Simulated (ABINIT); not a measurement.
**Several settings converged on BaO2 (I4/mmm, 3 atoms in the cell)**

```
CELL_PARAMETERS angstrom
     -1.92860     1.92860     3.46635
      1.92860    -1.92860     3.46635
      1.92860     1.92860    -3.46635
ATOMIC_POSITIONS crystal
  Ba 0.00000 0.00000 0.00000
  O  0.39166 0.39166 0.00000
  O  0.60834 0.60834 0.00000
```

Base method: LDA (PW92), PAW (JTH v2.0 LDA PAW) (plane waves; ABINIT 10.0.3).

Base settings: pseudos = [Ba.LDA_PW-JTH.xml, O.LDA_PW-JTH.xml]; ecut = 48 Ry; pawecutdg = 96 Ry; pawxcdev = 0; occopt = 3; tsmear = 0.00036749 Ha; ngkpt = 4 4 4; nshiftk = 1; shiftk = 0 0 0; potentials = JTH v2.0 LDA PAW.

The count of work is k-points × plane waves × bands × iterations; it is no time. Core times come from one kind of shared machine, to one figure; runs under 30 s give none.

**The force threshold of a relaxation**

On BaO2 (I4mm, 3 atoms in the cell): one atom moved by 0.15 angstrom.

In this ladder: ionmov = 2; ntime = 40.

The mesh stays at the base's, so the ladder's end is converged at best in this setting alone.

Only quantities that move along the ladder and can be compared are tabulated.

| tolmxf | free energy less the last step's (meV/atom) | largest force left (eV/Å) | relaxation steps | core time / last (rough) |
|---|---|---|---|---|
| 0.00389 Ha/bohr | 0.21 | 0.1499 | 6 | 0.7 |
| 0.00194 Ha/bohr | 0.00 | 0.0259 | 7 | 0.8 |
| 0.000972 Ha/bohr | 0.00 | 0.0259 | 7 | 0.8 |
| 0.000583 Ha/bohr | 0.00 | 0.0259 | 7 | 0.8 |
| 0.000389 Ha/bohr | 0.00 | 0.0018 | 8 | 0.9 |
| 0.000194 Ha/bohr | 0.00 | 0.0018 | 8 | 0.9 |
| 9.72e-05 Ha/bohr | 0.00 | 0.0018 | 8 | 0.9 |
| 3.89e-05 Ha/bohr | 0.00 | 0.0018 | 8 | 0.9 |
| 1.94e-05 Ha/bohr | 0.00 | 0.0000 | 9 | 1 |

Coarsest tolmxf that holds the free energy within 0.1 meV/atom of the last step, with all finer ones: 0.00194 Ha/bohr; the step before is off by 0.21 meV/atom.

Coarsest tolmxf that holds the largest force left within 0.005 eV/Å of the last step, with all finer ones: 0.000389 Ha/bohr; the step before is off by 0.026 eV/Å.

**The size of the supercell around a displaced atom**

On BaO2 (I4/mmm, 6 atoms in the cell), and larger cells.

Steps: 2 x 1 x 1 supercell, one O atom moved by 0.02 angstrom along z; 2 x 2 x 1 supercell, one O atom moved by 0.02 angstrom along z; and so on, with the mesh thinned in proportion.

Only quantities that move along the ladder and can be compared are tabulated.

| atoms | largest change of a force by the displacement (eV/Å) | count of work / last | core time / last (rough) |
|---|---|---|---|
| 6 | 0.4038 | 0.38 | 0.2 |
| 12 | 0.4066 | 0.98 | 0.4 |
| 24 | 0.4106 | 1.0 | 1 |

Smallest size that holds the largest change of a force by the displacement within 0.005 eV/Å: not settled: the last two steps still differ by 0.0040 eV/Å, over half the tolerance, so the ladder does not show it.

On the base run: the starting cell comes from a database of computed structures (which also holds hypothetical and non-ambient phases and stackings), without a prior relaxation at this level. Its lattice was rescaled by up to half a per cent. In the base run, with a pressure of about -7 GPa the cell is away from its equilibrium volume at this level.
